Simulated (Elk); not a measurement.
Short convergence ladders for KCl (I4mm, 2 atoms in the cell)

```xyz
2
Lattice="0.0000 3.1356 3.1356 3.1356 0.0000 3.1356 3.1356 3.1356 0.0000" Properties=species:S:1:pos:R:3 pbc="T T T"
K      0.0000     0.0000     0.0500
Cl     3.1356     3.1356     3.1356
```

Base method: PBE, all-electron FP-LAPW, Elk's shipped species files, APW+lo basis with extra local orbitals (Elk 10.2.4).

Base settings: xctype = 20; rgkmax = 7.5; swidth = 0.000734986 Ha; ngridk = 3 3 3; gmaxvr = 14 1/bohr; nxlo = 2; lorbcnd = true; lmaxi = 3; maxscl = 100.

Core times come from one kind of shared machine, to one figure; runs under 30 s give none.

**The k-point mesh**

The second cell is the first with its lattice scaled by 0.98.

Only quantities that move along the ladder and can be compared are tabulated.

| ngridk | free energy less the last step's (meV/atom) | energy of the compressed cell less the first (meV/atom) | core time / last (rough) |
|---|---|---|---|
| 2 2 2 | 37.82 | 23.01 | – |
| 3 3 3 | 1.16 | 20.29 | – |
| 4 4 4 | 0.01 | 20.07 | – |
| 5 5 5 | -0.07 | 19.83 | – |
| 6 6 6 | 0.25 | 19.22 | 0.4 |
| 7 7 7 | -0.07 | 19.90 | 0.4 |
| 8 8 8 | -0.18 | 20.10 | 1.0 |
| 9 9 9 | 0.00 | 19.73 | 1 |

Coarsest ngridk that holds the energy of the compressed cell less the first within 2 meV/atom of the last step, with all finer ones: 3 3 3; the step before is off by 3.3 meV/atom.

Coarsest ngridk that holds the free energy within 0.5 meV/atom of the last step, with all finer ones: 4 4 4; the step before is off by 1.2 meV/atom.

The energy difference between the two cells stays within 1 meV/atom of the last step's from 3 3 3 on, the total only from 4 4 4 on: much of the error is common to both cells and cancels.

**Shifted k-point meshes**

In this ladder: vkloff = 0.5 0.5 0.5.

Shifted meshes do not hold Γ, so a gap read on them misses any band edge there.

Only quantities that move along the ladder and can be compared are tabulated.

```tsv
ngridk	free energy less the last step's (meV/atom)	gap on the mesh (eV)
2 2 2	-4.39	6.655
3 3 3	0.00	5.940
4 4 4	-0.08	5.641
5 5 5	-0.25	5.492
6 6 6	0.00	5.408
```

Coarsest ngridk that holds the free energy within 2 meV/atom of the last step, with all finer ones: 3 3 3; the step before is off by 4.4 meV/atom.

**The width of Fermi-Dirac smearing**

The mesh stays at the base's, so the ladder's end is converged at best in this setting alone.

Only quantities that move along the ladder and can be compared are tabulated.

| swidth | free energy less the last step's (meV/atom) |
|---|---|
| 0.0367493 Ha | -100.08 |
| 0.0183747 Ha | -1.56 |
| 0.00734986 Ha | 0.00 |
| 0.00367493 Ha | 0.00 |

Widest swidth that holds the free energy within 2 meV/atom of the last step, with all finer ones: 0.0183747 Ha; the step before is off by 100 meV/atom.

On the base run: the starting cell has typed, rounded lattice constants, without a prior relaxation at this level. Its lattice was rescaled by up to half a per cent. One atom was moved a little off its site on purpose. Values depend on the basis (sphere radii, cutoffs, local orbitals), which need not be converged.
